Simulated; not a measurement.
A computed series for VN: response to strain

The reference is VN in the rock salt structure (space group Fm-3m, No. 225; a = 4.1163 Å; ferromagnetic; relaxed with 0.1 eV smearing). Axes: x, y, z lie along the cube axes.

Strains are applied to the cell and any free atomic positions relax; under biaxial strain the out-of-plane vector relaxes too; under stress the whole cell relaxes.

Computed with r2SCAN, without spin-orbit coupling.

Notes on the quantities. energy relative to the base: free energy F; pressure: mean of the normal stresses, compression positive.

```tsv
case	space group	energy relative to the base	pressure	largest site moment	shortest interatomic distance
base	Fm-3m (No. 225)	0 meV/atom	0.0 GPa	0.65 μB	2.058 Å
biaxial strain −4.84 %, plane normal [001], relaxed out of plane	I4/mmm (No. 139)	+97 meV/atom	29.2 GPa	0.00 μB	1.959 Å
biaxial strain −1.44 %, plane normal [001], relaxed out of plane	I4/mmm (No. 139)	+6.0 meV/atom	5.6 GPa	0.00 μB	2.029 Å
biaxial strain +2.27 %, plane normal [111], relaxed out of plane	R-3m (No. 166)	+8.0 meV/atom	-4.3 GPa	0.93 μB	2.077 Å
isotropic strain +2.08 %	Fm-3m (No. 225)	+19 meV/atom	-10.9 GPa	1.13 μB	2.101 Å
uniaxial strain ε_xx = +3.99 %	I4/mmm (No. 139)	+15 meV/atom	-5.4 GPa	1.01 μB	2.058 Å
uniaxial strain ε_yy = −0.85 %	I4/mmm (No. 139)	+0.9 meV/atom	1.7 GPa	0.53 μB	2.041 Å
uniaxial strain ε_yy = +2.91 %	I4/mmm (No. 139)	[?]	-4.3 GPa	[?]	2.058 Å
tensor shear ε_xy = +0.93 %	Immm (No. 71)	+0.9 meV/atom	0.3 GPa	0.66 μB	2.058 Å
uniaxial stress, 1 GPa compression along x	I4/mmm (No. 139)	+0.1 meV/atom	–	0.62 μB	2.054 Å
```

Some entries are withheld; estimate them.


- uniaxial strain ε_yy = +2.91 %, energy relative to the base: +8.3 meV/atom
- uniaxial strain ε_yy = +2.91 %, largest site moment: 0.94 μB

Other magnetic orders, which the real material may have, were not ruled out. Stability under load was not tested beyond the relaxation. Starting moments died away, wholly or in part, for biaxial strain −4.84 %, plane normal [001], relaxed out of plane, the base and biaxial strain −1.44 %, plane normal [001], relaxed out of plane; another magnetic solution may exist.
